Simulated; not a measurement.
Consider BeS in the zinc blende structure (space group F-43m, No. 216; a = 4.838 Å).

Computed with PBEsol/PAW, spin-orbit coupling left out.

Before the change:

The gap character is indirect, Γ → X, the electron mass comes out as 0.80 mₑ along k, 0.28 mₑ across (at X) and the volume per atom is 14.15 Å³. The band gap is 2.91 eV.

Now apply this change: every Be is replaced by Ca, then cell and atoms are relaxed.

Task: Predict the new gap character, electron mass, volume per atom and band gap.

Result: The gap character changes from indirect, Γ → X to indirect, X → Γ; the electron mass changes from 0.80 mₑ along k, 0.28 mₑ across (at X) to 0.35 mₑ (at Γ); the volume per atom goes up by 16.05 Å³ to 30.20 Å³; the band gap grows by 0.68 eV to 3.59 eV.

Effective masses come from finite differences of ±0.01 Å⁻¹. Along k means along the line from Γ to the band edge. No phonon test of stability was made. As relaxed here, CaS is a hypothetical phase, not in the database extracts checked.
